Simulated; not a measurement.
## The (100) surface of zinc-blende CuI in its 1x1 cell (cut with top plane Cu, bottom plane I), relaxed from an ideal cut (the real face may reconstruct), with unlike faces, outermost plane spacing 1.52 Å in the ideal cut, from a spin-polarised start

All values below come from PBE (plane waves to 420 eV, PAW).

Model: 8-atom slab, Cu4I4, 10.6 Å thick at the start, 6x6x1 mesh, Fermi-Dirac 0.025 eV, dipole correction, all atoms relaxed; symmetry of the start imposed; spin-polarised from one start with parallel moments (other orders not tried), ending with about 0.3 μB a cell, a value that depends on the mesh; orders that need a larger cell were not tried, no spin-orbit, no U. The slab shows no gap over 0.04 eV on its mesh.

The surface energy (mean of two unlike faces) comes out as 0.74 J/m², the surface energy before relaxation (mean of two unlike faces) is 0.83 J/m² and the work function of the top face is 3.02 eV. The energy released by relaxation comes out as 0.18 eV and the cost comes out as very roughly 15 core-minutes.
